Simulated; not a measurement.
## Y: response to strain

Start from Y in the hcp (Mg type) structure (space group P6_3/mmc, No. 194; a = 3.652 Å, c = 5.703 Å; relaxed with 0.1 eV smearing). Axes: x lies along a and z along c of the hexagonal cell.

Strains are applied to the cell and any free atomic positions relax.

Calculations: unnamed code, PBE, PAW, cutoff 420 eV, spin-orbit coupling left out.

Candidates:
(a) uniaxial strain ε_xx = +3.00 %
(b) uniaxial strain ε_xx = −2.00 %
(c) uniaxial strain ε_xx = +1.50 %

Notes on the quantities. energy relative to the base: free energy F.

Q: Order them by energy relative to the base, highest first.

A: (a) uniaxial strain ε_xx = +3.00 % (+6.5 meV/atom), (b) uniaxial strain ε_xx = −2.00 % (+3.2 meV/atom), (c) uniaxial strain ε_xx = +1.50 % (+1.7 meV/atom)

No phonon test of stability was made. All final runs are without spin polarisation.
